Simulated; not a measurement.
Band offset of BAs/BeS (110) on BeS by the potential line-up, from a (110) superlattice of 7 layers of BAs and 7 of BeS (both in the zinc blende type), in-plane lattice that of BeS; the cell holds B7As7Be7S7. Offsets are the edge of BeS less that of BAs.

Levels used, each named beside its values: PBE (plane waves to 420 eV, PAW); HSE06 (plane waves to 420 eV, PAW). Geometries and values that name no level are of the first. Scalar-relativistic, without spin–orbit coupling; PBE gaps are too small against experiment. Its k-point mesh 7×5×1, Fermi–Dirac width 0.01 eV. HSE06 ran on meshes of its own (6×4×6); its edges and gaps are taken over the mesh and over extra points off it, mostly where PBE has its edges.

| quantity (eV) | BAs | BeS |
|---|---|---|
| valence edge over the bulk's mean potential (HSE06) | 3.577 | 2.047 |
| conduction edge over the same (HSE06) | 5.319 | 6.145 |

In the superlattice the mean electrostatic potential energy in BeS lies -1.017 eV against that in BAs (PBE).

**Question.** Work out the offsets and the type of alignment.

**Answer.** Valence: 2.047 − (3.577) + (-1.017) = -2.55 eV. Conduction: 6.145 − (5.319) + (-1.017) = -0.19 eV. The junction is type II (staggered).
